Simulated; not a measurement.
## (Ge,Sn): SnGe7

A 16-atom cell of (Ge,Sn) started in the diamond structure, site fractions Ge 0.875, Sn 0.125, short-range order -0.14 in the first shell of the mixed sites (0 is random, a negative value favours unlike neighbours), space group Amm2 at the end, an ordered arrangement that its symmetry holds.

The mixing enthalpy is taken against the end members in the diamond type, relaxed in the same cell and mesh.

Values marked by level come from PBE (plane waves to 420 eV, PAW); HSE06 (plane waves to 420 eV, PAW). Geometries and values that name no level are of the first. Scalar-relativistic, without spin–orbit coupling. Its k-point mesh 4×4×4, Fermi–Dirac width 0.01 eV. HSE06 ran on meshes of its own (3×3×3); its edges and gaps are taken over the mesh and over extra points off it, mostly where PBE has its edges. At its own, too large lattice parameter PBE leaves pure Ge without a gap in the same cell, the s-like conduction level having dropped below the p-like valence top at Γ. The small PBE gap of the alloy is therefore no ordinary semiconductor gap: the lower symmetry of this ordered cell can split the p-like levels. It doesn't show that Sn widens the gap of Ge, nor that HSE06 narrows gaps.

```
Quantity                                                                                           Value
----------------------------------------------------------  --------------------------------------------
volume per atom                                                                                 25.44 Å³
Ge–Ge bonds                                                 2.523 Å on average, from 2.483 to 2.557 (24)
Ge–Sn bonds                                                  2.624 Å on average, from 2.611 to 2.637 (8)
mixing enthalpy per site of the mixed sublattice                                                  31 meV
departure of the mean lattice parameter from Vegard's line                                        +0.2 %
PBE gap over the mesh and listed points off it                                                   0.12 eV
HSE06 gap (3×3×3 mesh)                                                                           0.10 eV
```

```
CELL_PARAMETERS angstrom
     -0.00204     5.87968     5.88741
      5.87968    -0.00204     5.88741
      5.87764     5.87764     0.00000
ATOMIC_POSITIONS crystal
  Ge 0.99042 0.99042 0.00958
  Ge 0.99042 0.99042 0.50958
  Ge 0.99561 0.51278 0.99581
  Ge 0.99561 0.51278 0.49581
  Ge 0.51278 0.99561 0.99581
  Ge 0.51278 0.99561 0.49581
  Ge 0.50090 0.50090 0.99910
  Ge 0.50090 0.50090 0.49910
  Sn 0.12466 0.12466 0.12534
  Sn 0.12466 0.12466 0.62534
  Ge 0.12449 0.62518 0.12516
  Ge 0.12449 0.62518 0.62516
  Ge 0.62518 0.12449 0.12516
  Ge 0.62518 0.12449 0.62516
  Ge 0.62596 0.62596 0.12404
  Ge 0.62596 0.62596 0.62404
```
